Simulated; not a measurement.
**SnSe: biaxial strain +1.05 %, plane normal [001], relaxed out of plane**

Consider SnSe in the GeS type structure (space group Pnma, No. 62; a = 11.536 Å, b = 4.121 Å, c = 4.578 Å; layered, stacked along the Cartesian x axis). Axes: x, y, z lie along a, b, c of the conventional cell.

One thing is altered: biaxial strain +1.05 %, plane normal [001], relaxed out of plane (Cartesian); in-plane vectors clamped, the third vector and the atoms free.

Calculations: r2SCAN+rVV10 (PAW, no SOC). Settings: 3×8×7 k-points along a, b, c, 0.05 eV Fermi–Dirac smearing, for the changed cell.

The volume per atom rises by 0.18 Å³ (27.20 Å³ → 27.38 Å³) and the space group is still Pnma (No. 62). The shortest interatomic distance falls by 0.005 Å to 2.752 Å and the band gap increases by 0.05 eV (0.89 eV → 0.94 eV). The gap character is still indirect, k = (0, 0, 0.429) in the run's primitive reciprocal basis → Y–Γ (33 % along) and the width of the top valence band grows by 0.026 eV to 1.56 eV. The out-of-plane strain amounts to -1.42 % and the ratio −ε⊥/ε∥ is 1.35. The mean in-plane stress (compression positive) comes out as -0.4 GPa.

Semilocal Kohn–Sham gaps tend to fall short of experiment. Whether these cells are dynamically stable was not tested.
